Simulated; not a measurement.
O vacancy + O vacancy in corundum. All values below come from PBE, PAW (plane waves to 420 eV).

Input file:

Input:
```yaml
crystal:
  lattice:
    - [9.6175026, 0.0, 0.0]
    - [-4.8087513, 8.32900158, 0.00000032]
    - [0.0, -0.0000005, 13.12509589]
  atoms:
    - { symbol: Al, position: [-0.0010813891, -0.0012663309, 0.1443702521] }
    - { symbol: Al, position: [0.0024590703, -0.0022337207, 0.3554355922] }
    - { symbol: Al, position: [-0.0005369423, -0.0002949578, 0.6483230449] }
    - { symbol: Al, position: [-0.0007161706, -0.000630317, 0.8521432904] }
    - { symbol: Al, position: [0.1688535779, 0.337879699, 0.0167618244] }
    - { symbol: Al, position: [0.1680748642, 0.3341733919, 0.3184318123] }
    - { symbol: Al, position: [0.1665544559, 0.3329627704, 0.5207558966] }
    - { symbol: Al, position: [0.1667660191, 0.3334358421, 0.8142790068] }
    - { symbol: Al, position: [0.330526899, 0.1706345679, 0.1821093952] }
    - { symbol: Al, position: [0.3320925557, 0.1685307231, 0.4825164529] }
    - { symbol: Al, position: [0.3334384533, 0.1661314517, 0.6859115083] }
    - { symbol: Al, position: [0.3325885037, 0.1668355055, 0.9798686637] }
    - { symbol: O, position: [0.0000380082, 0.3466425176, 0.7501978942] }
    - { symbol: O, position: [0.0131377692, 0.1803467903, 0.9165234583] }
    - { symbol: O, position: [0.0127721582, 0.3262839487, 0.416249236] }
    - { symbol: O, position: [0.152903015, 0.1524883068, 0.7502028672] }
    - { symbol: O, position: [0.1627987145, 0.1749000909, 0.4152506937] }
    - { symbol: O, position: [0.1650579999, 0.4858832748, 0.9171181244] }
    - { symbol: O, position: [0.1802316778, 0.0133238505, 0.5833460517] }
    - { symbol: O, position: [0.1749409191, 0.1667499939, 0.0851678049] }
    - { symbol: O, position: [0.3190805072, 0.3340073644, 0.916550267] }
    - { symbol: O, position: [0.3203138959, 0.4852751639, 0.4166222567] }
    - { symbol: O, position: [0.3305514343, 0.0126649451, 0.0828447961] }
    - { symbol: O, position: [0.3337108148, 0.3196031066, 0.5834009696] }
    - { symbol: O, position: [0.3462836354, -0.0002317192, 0.7495846479] }
    - { symbol: O, position: [0.3470511017, 0.3472198432, 0.2472314509] }
    - { symbol: O, position: [0.4861137283, 0.1663693751, 0.5826626624] }
    - { symbol: O, position: [0.4848060833, 0.3198545872, 0.0827382878] }
    - { symbol: Al, position: [0.0002153642, 0.5008737443, 0.1473958323] }
    - { symbol: Al, position: [-0.0015496207, 0.4962009032, 0.3517884246] }
    - { symbol: Al, position: [0.000170384, 0.4995512179, 0.6480343959] }
    - { symbol: Al, position: [-0.000690789, 0.5003483004, 0.8517272749] }
    - { symbol: Al, position: [0.1655246862, 0.833161433, 0.0184259319] }
    - { symbol: Al, position: [0.1672231902, 0.82149309, 0.3175063881] }
    - { symbol: Al, position: [0.1665993266, 0.8332235219, 0.5212086508] }
    - { symbol: Al, position: [0.1659474159, 0.8336711172, 0.8142147439] }
    - { symbol: Al, position: [0.3327303618, 0.6647628245, 0.184447089] }
    - { symbol: Al, position: [0.3344024808, 0.6663856314, 0.481934727] }
    - { symbol: Al, position: [0.3330799169, 0.6664580149, 0.6856152236] }
    - { symbol: Al, position: [0.3331610343, 0.6668027118, 0.9804774909] }
    - { symbol: O, position: [0.003310787, 0.6548536878, 0.2523360143] }
    - { symbol: O, position: [-0.0006133751, 0.8463076462, 0.7496287022] }
    - { symbol: O, position: [0.0133738382, 0.6804530264, 0.9173903405] }
    - { symbol: O, position: [0.0155156314, 0.8315470032, 0.4177333718] }
    - { symbol: O, position: [0.1554802292, 0.4973527599, 0.2512532546] }
    - { symbol: O, position: [0.1531714542, 0.6534045946, 0.7498556669] }
    - { symbol: O, position: [0.1663847997, 0.6777653572, 0.4169360713] }
    - { symbol: O, position: [0.1659406798, 0.9862274274, 0.9166451934] }
    - { symbol: O, position: [0.1798785609, 0.5134104051, 0.5828786857] }
    - { symbol: O, position: [0.1792545919, 0.6661015626, 0.0833648135] }
    - { symbol: O, position: [0.319321746, 0.8334041454, 0.9170240549] }
    - { symbol: O, position: [0.3175981682, 0.9836533271, 0.4177046411] }
    - { symbol: O, position: [0.3336195526, 0.5137739175, 0.0836884334] }
    - { symbol: O, position: [0.3334442728, 0.8199614386, 0.5830878216] }
    - { symbol: O, position: [0.3465720978, 0.4996016692, 0.7503932268] }
    - { symbol: O, position: [0.3460180149, 0.8454687734, 0.2498389757] }
    - { symbol: O, position: [0.4861427422, 0.6666088533, 0.583383722] }
    - { symbol: O, position: [0.4858567258, 0.8197567891, 0.0831655326] }
    - { symbol: Al, position: [0.495664312, -0.0014590841, 0.1479385737] }
    - { symbol: Al, position: [0.5005270751, 0.0002591317, 0.3519995151] }
    - { symbol: Al, position: [0.5002996076, 0.0000670777, 0.6482547666] }
    - { symbol: Al, position: [0.4992594689, -0.0007863825, 0.8520471729] }
    - { symbol: Al, position: [0.6655494624, 0.3342952481, 0.0177485109] }
    - { symbol: Al, position: [0.6655096083, 0.3328452832, 0.3151724752] }
    - { symbol: Al, position: [0.6672538281, 0.3334271323, 0.5191041419] }
    - { symbol: Al, position: [0.6662619719, 0.3333592592, 0.8134597258] }
    - { symbol: Al, position: [0.8215654441, 0.1644820038, 0.1825236434] }
    - { symbol: Al, position: [0.8319046466, 0.1653810931, 0.4811934421] }
    - { symbol: Al, position: [0.833555716, 0.1664749916, 0.6851808473] }
    - { symbol: Al, position: [0.8325520254, 0.1673696429, 0.9789980869] }
    - { symbol: O, position: [0.4997978193, 0.155659517, 0.2513894722] }
    - { symbol: O, position: [0.4997447052, 0.346419611, 0.7495886039] }
    - { symbol: O, position: [0.5132414089, 0.1799613187, 0.917030781] }
    - { symbol: O, position: [0.5134819084, 0.3338508638, 0.416576139] }
    - { symbol: O, position: [0.6531940539, -0.0027059426, 0.2501097827] }
    - { symbol: O, position: [0.6526551215, 0.1532212821, 0.7500172196] }
    - { symbol: O, position: [0.6661116284, 0.1798431373, 0.4159815758] }
    - { symbol: O, position: [0.6652844362, 0.4861245577, 0.9166396738] }
    - { symbol: O, position: [0.6798612574, 0.0127117953, 0.5825897105] }
    - { symbol: O, position: [0.6765894511, 0.1658803309, 0.0825990733] }
    - { symbol: O, position: [0.8187433814, 0.3331694995, 0.916840547] }
    - { symbol: O, position: [0.8193220126, 0.4857729722, 0.4163947095] }
    - { symbol: O, position: [0.8293903614, 0.0162807159, 0.0847278885] }
    - { symbol: O, position: [0.8334569092, 0.3187735603, 0.5826050886] }
    - { symbol: O, position: [0.8462943317, -0.000041948, 0.7501769421] }
    - { symbol: O, position: [0.845321923, 0.3463473502, 0.2496075689] }
    - { symbol: O, position: [0.9862598553, 0.1661714291, 0.5833465615] }
    - { symbol: O, position: [0.9867422989, 0.3166493596, 0.0864629895] }
    - { symbol: Al, position: [0.5012349532, 0.5014482958, 0.1473349075] }
    - { symbol: Al, position: [0.5018336427, 0.5008153867, 0.352592522] }
    - { symbol: Al, position: [0.5005340654, 0.4997590024, 0.647966267] }
    - { symbol: Al, position: [0.4994003103, 0.5002925088, 0.8515672079] }
    - { symbol: Al, position: [0.6652525403, 0.8335311831, 0.0183254823] }
    - { symbol: Al, position: [0.6687151206, 0.8342434744, 0.3167258418] }
    - { symbol: Al, position: [0.6659715021, 0.8328308102, 0.5191635556] }
    - { symbol: Al, position: [0.6668613726, 0.833246296, 0.8139802803] }
    - { symbol: Al, position: [0.8347971234, 0.6646341842, 0.1874142664] }
    - { symbol: Al, position: [0.8321173296, 0.6651691561, 0.4816988574] }
    - { symbol: Al, position: [0.8334287768, 0.6668638646, 0.6860507739] }
    - { symbol: Al, position: [0.8327673613, 0.6667201693, 0.980407454] }
    - { symbol: O, position: [0.4999136196, 0.6537110358, 0.2497449063] }
    - { symbol: O, position: [0.5001308229, 0.8472361114, 0.7497050838] }
    - { symbol: O, position: [0.5128106655, 0.6800121658, 0.9164586612] }
    - { symbol: O, position: [0.5133584533, 0.8333329192, 0.4166947598] }
    - { symbol: O, position: [0.652699346, 0.5003107262, 0.2499367702] }
    - { symbol: O, position: [0.6530955205, 0.6528086225, 0.7502362466] }
    - { symbol: O, position: [0.6677248273, 0.681835782, 0.4163535146] }
    - { symbol: O, position: [0.6665491628, 0.9863759244, 0.9164195189] }
    - { symbol: O, position: [0.6808641563, 0.5136207088, 0.58315772] }
    - { symbol: O, position: [0.6808496825, 0.6677225529, 0.0831708289] }
    - { symbol: O, position: [0.819557165, 0.8335025424, 0.9177417742] }
    - { symbol: O, position: [0.8177407592, 0.9857697396, 0.4125867375] }
    - { symbol: O, position: [0.8334322599, 0.5135861403, 0.0833910973] }
    - { symbol: O, position: [0.8343807731, 0.8199764549, 0.5825859856] }
    - { symbol: O, position: [0.8468760323, 0.4998562787, 0.7503057865] }
    - { symbol: O, position: [0.8471869554, 0.8514668584, 0.2497278275] }
    - { symbol: O, position: [0.9855268962, 0.6658846636, 0.5831122489] }
    - { symbol: O, position: [0.9852993218, 0.8174342355, 0.0862428469] }
  host:
    repeats: [2, 2, 1]
    atoms:
      - { symbol: Al, position: [0.0, 0.0, 0.1478661] }
      - { symbol: Al, position: [0.0, 0.0, 0.3521339] }
      - { symbol: Al, position: [0.0, 0.0, 0.6478661] }
      - { symbol: Al, position: [0.0, 0.0, 0.8521339] }
      - { symbol: Al, position: [0.3333333, 0.6666667, 0.0188005] }
      - { symbol: Al, position: [0.3333333, 0.6666667, 0.3145328] }
      - { symbol: Al, position: [0.3333333, 0.6666667, 0.5188005] }
      - { symbol: Al, position: [0.3333333, 0.6666667, 0.8145328] }
      - { symbol: Al, position: [0.6666667, 0.3333333, 0.1854672] }
      - { symbol: Al, position: [0.6666667, 0.3333333, 0.4811995] }
      - { symbol: Al, position: [0.6666667, 0.3333333, 0.6854672] }
      - { symbol: Al, position: [0.6666667, 0.3333333, 0.9811995] }
      - { symbol: O, position: [0.0, 0.3061955, 0.25] }
      - { symbol: O, position: [0.0, 0.6938045, 0.75] }
      - { symbol: O, position: [0.0271378, 0.3604711, 0.9166667] }
      - { symbol: O, position: [0.0271378, 0.6666667, 0.4166667] }
      - { symbol: O, position: [0.3061955, 0.0, 0.25] }
      - { symbol: O, position: [0.3061955, 0.3061955, 0.75] }
      - { symbol: O, position: [0.3333333, 0.3604711, 0.4166667] }
      - { symbol: O, position: [0.3333333, 0.9728622, 0.9166667] }
      - { symbol: O, position: [0.3604711, 0.0271378, 0.5833333] }
      - { symbol: O, position: [0.3604711, 0.3333333, 0.0833333] }
      - { symbol: O, position: [0.6395289, 0.6666667, 0.9166667] }
      - { symbol: O, position: [0.6395289, 0.9728622, 0.4166667] }
      - { symbol: O, position: [0.6666667, 0.0271378, 0.0833333] }
      - { symbol: O, position: [0.6666667, 0.6395289, 0.5833333] }
      - { symbol: O, position: [0.6938045, 0.0, 0.75] }
      - { symbol: O, position: [0.6938045, 0.6938045, 0.25] }
      - { symbol: O, position: [0.9728622, 0.3333333, 0.5833333] }
      - { symbol: O, position: [0.9728622, 0.6395289, 0.0833333] }
basis:
  ecutwfc: 420
  ecutrho_ratio: 4
  xc_grid: 2
kpoints:
  mp_grid: { grid: [2, 2, 2] }
hamiltonian:
  xc: pbe
  dispersion: none
  pseudopotentials: { kind: paw }
total_charge: 4
scf:
  n_extra_bands: 22
  occupations: { method: fermi_dirac, width: 0.01 }
relax:
  f_tol: 0.02
  max_steps: 90
checkpoint:
  write: qp4m0.run
  write_every: 1000
output:
  forces: true
  charged_corrections:
    epsilon: [3.286, 3.286, 3.252]
    static_epsilon: [10.18, 10.18, 12.542]
    defect_position: [0.076549, 0.076549, 0.25]
```

Output (later SCF tables left out, long numbers rounded):

```
Relaxation: its limit of steps is 90 (relax.max_steps)
WARN dft: RAYON_NUM_THREADS=8 ignored (pool sized by the plan → 8); use --threads N
Pseudopotentials: kind: paw
Pseudopotential: Al, paw, valence charge 3
Pseudopotential: O, paw, valence charge 6
Functional definition: PBE
Crystal: 118 atoms, lattice volume = 1051.375 Å³
Basis set: ecut = 420 eV, 20497 PW (Γ), exchange–correlation on 144×144×180 points (8 copies of the dense FFT grid, shifted against one another)
Bands: 302, of which v1, the nominal top of the filled ones, is band 280 counted from 1 (279 counted from 0)
Symmetry: 1 space group operations
Space group: P1 (ITA 1), of the structure as read, at distance tolerance 1.0e-4 Å
k-points: 8
Initial density: superposition of atomic densities (neutral atoms scaled as one to the charged cell's electrons …
Initial wavefunctions: pseudopotential atomic-orbital guess
Eigensolver: davidson
Functional: x = pbe(κ = 0.804, μ = 0.219515), c = pbe(β = 0.066725)
SCF iter   1: F=—  HF=-65733.205639 eV  |F-HF|=—  |Δ(HF+E_count)|=         —  Δρ=2.30e-2  dr2=2.17e1  ethr=1.77e-3  ⟨swp⟩=7.0  Hψ=11321  notcnv=0
all-band conjugate gradients solve this SCF's bands
preconditioner: auto → Resta (q_TF=auto, 2.456 Å⁻¹)
SCF iter   2: F=—  HF=-65728.366374 eV  |F-HF|=—  |Δ(HF+E_count)|=    4.84e0  Δρ=9.53e-3  dr2=5.83e0  ethr=1.77e-3  ⟨swp⟩=3.1  Hψ=4248  notcnv=0  defer=135
SCF iter   3: F=—  HF=-65728.480871 eV  |F-HF|=—  |Δ(HF+E_count)|=   1.14e-1  Δρ=1.35e-2  dr2=9.20e0  ethr=1.04e-3  ⟨swp⟩=4.6  Hψ=4056  notcnv=0  defer=135
SCF iter   4: F=—  HF=-65727.536496 eV  |F-HF|=—  |Δ(HF+E_count)|=   9.44e-1  Δρ=8.23e-3  dr2=4.89e0  ethr=1.04e-3  ⟨swp⟩=2.1  Hψ=3025  notcnv=0  defer=136
SCF iter   5: F=—  HF=-65727.797359 eV  |F-HF|=—  |Δ(HF+E_count)|=   2.61e-1  Δρ=8.14e-3  dr2=3.70e0  ethr=8.73e-4  ⟨swp⟩=3.0  Hψ=2344  notcnv=0  defer=136
SCF iter   6: F=—  HF=-65727.539739 eV  |F-HF|=—  |Δ(HF+E_count)|=   2.58e-1  Δρ=6.26e-3  dr2=2.51e0  ethr=6.61e-4  ⟨swp⟩=2.0  Hψ=3008  notcnv=0  defer=136
SCF iter   7: F=—  HF=-65727.320548 eV  |F-HF|=—  |Δ(HF+E_count)|=   2.19e-1  Δρ=1.03e-3  dr2=5.19e-2  ethr=4.48e-4  ⟨swp⟩=2.0  Hψ=2319  notcnv=0  defer=136
SCF iter   8: F=—  HF=-65727.317933 eV  |F-HF|=—  |Δ(HF+E_count)|=   2.61e-3  Δρ=4.25e-4  dr2=7.67e-3  ethr=9.28e-6  ⟨swp⟩=2.0  Hψ=3016  notcnv=0  defer=136
SCF iter   9: F=—  HF=-65727.319616 eV  |F-HF|=—  |Δ(HF+E_count)|=   1.68e-3  Δρ=7.71e-4  dr2=3.15e-2  ethr=1.37e-6  ⟨swp⟩=2.9  Hψ=3620  notcnv=0  defer=136
[...]
  no potential alignment in this run, which stands beside a crystal …
--- Band table (eV; the first three rows and the last of 8) ---
--- Relaxed structure (9 steps of the walk, 9 accepted, 0 SCFs on fresh bases) ---
  F+E_penalty+E_count = -65733.14739374 eV   max|allowed force component| = 4.803e-3 eV/Å
  atoms:
    - { symbol: Al, position: [-0.020562, -0.014329, 0.123642] }
    - { symbol: Al, position: [-0.014434, -0.020465, 0.376409] }
    - { symbol: Al, position: [-0.001087, -0.001069, 0.649158] }
    - { symbol: Al, position: [-0.001167, -0.000986, 0.850889] }
    - { symbol: Al, position: [0.164790, 0.333382, 0.021381] }
    - { symbol: Al, position: [0.192453, 0.354595, 0.324473] }
    - { symbol: Al, position: [0.165473, 0.338177, 0.528568] }
    - { symbol: Al, position: [0.164962, 0.331684, 0.815170] }
    - { symbol: Al, position: [0.354486, 0.192536, 0.175574] }
    - { symbol: Al, position: [0.333283, 0.164893, 0.478664] }
    - { symbol: Al, position: [0.331582, 0.165061, 0.684874] }
    - { symbol: Al, position: [0.338078, 0.165577, 0.971478] }
    - { symbol: O, position: [-0.001755, 0.344199, 0.750974] }
    - { symbol: O, position: [0.013299, 0.176993, 0.920769] }
    - { symbol: O, position: [0.017872, 0.324476, 0.413552] }
    - { symbol: O, position: [0.152067, 0.152165, 0.750024] }
    - { symbol: O, position: [0.165227, 0.166072, 0.392767] }
    - { symbol: O, position: [0.163241, 0.482893, 0.918929] }
    - { symbol: O, position: [0.176891, 0.013399, 0.579278] }
    - { symbol: O, position: [0.165974, 0.165325, 0.107274] }
    - { symbol: O, position: [0.315747, 0.329906, 0.919864] }
    - { symbol: O, position: [0.328247, 0.487498, 0.421121] }
    - { symbol: O, position: [0.324379, 0.017966, 0.086499] }
    - { symbol: O, position: [0.329805, 0.315846, 0.580181] }
    - { symbol: O, position: [0.344100, -0.001653, 0.749074] }
    - { symbol: O, position: [0.355413, 0.355510, 0.250022] }
    - { symbol: O, position: [0.482790, 0.163340, 0.581117] }
    - { symbol: O, position: [0.487394, 0.328338, 0.078927] }
    - { symbol: Al, position: [0.002279, 0.500181, 0.147187] }
    - { symbol: Al, position: [-0.004951, 0.487492, 0.353963] }
    - { symbol: Al, position: [-0.002100, 0.498313, 0.650308] }
    - { symbol: Al, position: [-0.000522, 0.499649, 0.852394] }
    - { symbol: Al, position: [0.167095, 0.831197, 0.015990] }
    - { symbol: Al, position: [0.170382, 0.805366, 0.327238] }
    - { symbol: Al, position: [0.165355, 0.830055, 0.526843] }
    - { symbol: Al, position: [0.165030, 0.831554, 0.813049] }
    - { symbol: Al, position: [0.333952, 0.665674, 0.183142] }
    - { symbol: Al, position: [0.337553, 0.667583, 0.485509] }
    - { symbol: Al, position: [0.332319, 0.665345, 0.688892] }
    - { symbol: Al, position: [0.330219, 0.664752, 0.979536] }
    - { symbol: O, position: [0.003861, 0.653573, 0.250904] }
    - { symbol: O, position: [-0.000630, 0.846722, 0.750043] }
    - { symbol: O, position: [0.013269, 0.680529, 0.916220] }
    - { symbol: O, position: [0.016192, 0.822073, 0.416816] }
    - { symbol: O, position: [0.153848, 0.494954, 0.250964] }
    - { symbol: O, position: [0.151969, 0.651281, 0.751303] }
    - { symbol: O, position: [0.164655, 0.665778, 0.420655] }
    - { symbol: O, position: [0.164123, 0.987247, 0.919125] }
    - { symbol: O, position: [0.180044, 0.514628, 0.586154] }
    - { symbol: O, position: [0.179555, 0.665677, 0.083689] }
    - { symbol: O, position: [0.318726, 0.834583, 0.917547] }
    - { symbol: O, position: [0.313528, 0.980721, 0.411610] }
    - { symbol: O, position: [0.333717, 0.514192, 0.084456] }
    - { symbol: O, position: [0.333696, 0.819173, 0.583443] }
    - { symbol: O, position: [0.345567, 0.497645, 0.751079] }
    - { symbol: O, position: [0.343979, 0.845405, 0.249520] }
    - { symbol: O, position: [0.486647, 0.665563, 0.583861] }
    - { symbol: O, position: [0.482670, 0.820090, 0.083025] }
    - { symbol: Al, position: [0.487400, -0.004852, 0.146085] }
    - { symbol: Al, position: [0.500082, 0.002377, 0.352862] }
    - { symbol: Al, position: [0.499549, -0.000421, 0.647655] }
    - { symbol: Al, position: [0.498211, -0.002001, 0.849740] }
    - { symbol: Al, position: [0.667481, 0.337648, 0.014537] }
    - { symbol: Al, position: [0.665576, 0.334052, 0.316905] }
    - { symbol: Al, position: [0.664651, 0.330317, 0.520511] }
    - { symbol: Al, position: [0.665244, 0.332420, 0.811152] }
    - { symbol: Al, position: [0.805273, 0.170482, 0.172809] }
    - { symbol: Al, position: [0.831094, 0.167195, 0.484061] }
    - { symbol: Al, position: [0.831454, 0.165130, 0.686998] }
    - { symbol: Al, position: [0.829952, 0.165451, 0.973201] }
    - { symbol: O, position: [0.494858, 0.153948, 0.249085] }
    - { symbol: O, position: [0.497544, 0.345665, 0.748966] }
    - { symbol: O, position: [0.514530, 0.180144, 0.913895] }
    - { symbol: O, position: [0.514092, 0.333818, 0.415591] }
    - { symbol: O, position: [0.653471, 0.003963, 0.249141] }
    - { symbol: O, position: [0.651180, 0.152069, 0.748744] }
    - { symbol: O, position: [0.665579, 0.179655, 0.416360] }
    - { symbol: O, position: [0.665460, 0.486743, 0.916186] }
    - { symbol: O, position: [0.680430, 0.013368, 0.583830] }
    - { symbol: O, position: [0.665683, 0.164754, 0.079393] }
    - { symbol: O, position: [0.819075, 0.333797, 0.916606] }
    - { symbol: O, position: [0.819993, 0.482770, 0.417022] }
    - { symbol: O, position: [0.821973, 0.016290, 0.083230] }
    - { symbol: O, position: [0.834482, 0.318826, 0.582503] }
    - { symbol: O, position: [0.846622, -0.000531, 0.750004] }
    - { symbol: O, position: [0.845308, 0.344078, 0.250529] }
    - { symbol: O, position: [0.987149, 0.164225, 0.580927] }
    - { symbol: O, position: [0.980625, 0.313630, 0.088441] }
    - { symbol: Al, position: [0.507000, 0.512079, 0.147017] }
    - { symbol: Al, position: [0.511990, 0.507108, 0.353030] }
    - { symbol: Al, position: [0.498999, 0.497988, 0.648178] }
    - { symbol: Al, position: [0.497887, 0.499098, 0.851869] }
    - { symbol: Al, position: [0.658672, 0.831256, 0.015138] }
    - { symbol: Al, position: [0.662940, 0.839765, 0.317355] }
    - { symbol: Al, position: [0.665870, 0.832681, 0.522883] }
    - { symbol: Al, position: [0.665577, 0.832380, 0.812534] }
    - { symbol: Al, position: [0.839659, 0.663031, 0.182684] }
    - { symbol: Al, position: [0.831160, 0.658770, 0.484908] }
    - { symbol: Al, position: [0.832281, 0.665677, 0.687512] }
    - { symbol: Al, position: [0.832579, 0.665967, 0.977160] }
    - { symbol: O, position: [0.506257, 0.660022, 0.249904] }
    - { symbol: O, position: [0.498597, 0.845941, 0.750064] }
    - { symbol: O, position: [0.511812, 0.678625, 0.917509] }
    - { symbol: O, position: [0.512823, 0.834055, 0.416572] }
    - { symbol: O, position: [0.659925, 0.506353, 0.250145] }
    - { symbol: O, position: [0.652237, 0.652335, 0.750024] }
    - { symbol: O, position: [0.677254, 0.688923, 0.413146] }
    - { symbol: O, position: [0.664145, 0.984774, 0.914891] }
    - { symbol: O, position: [0.678526, 0.511910, 0.582538] }
    - { symbol: O, position: [0.688818, 0.677346, 0.086902] }
    - { symbol: O, position: [0.819916, 0.835120, 0.918591] }
    - { symbol: O, position: [0.815790, 0.989248, 0.416655] }
    - { symbol: O, position: [0.833955, 0.512920, 0.083474] }
    - { symbol: O, position: [0.835019, 0.820016, 0.581456] }
    - { symbol: O, position: [0.845841, 0.498699, 0.749984] }
    - { symbol: O, position: [0.898253, 0.898368, 0.250029] }
    - { symbol: O, position: [0.984676, 0.664247, 0.585156] }
    - { symbol: O, position: [0.989145, 0.815890, 0.083399] }
```
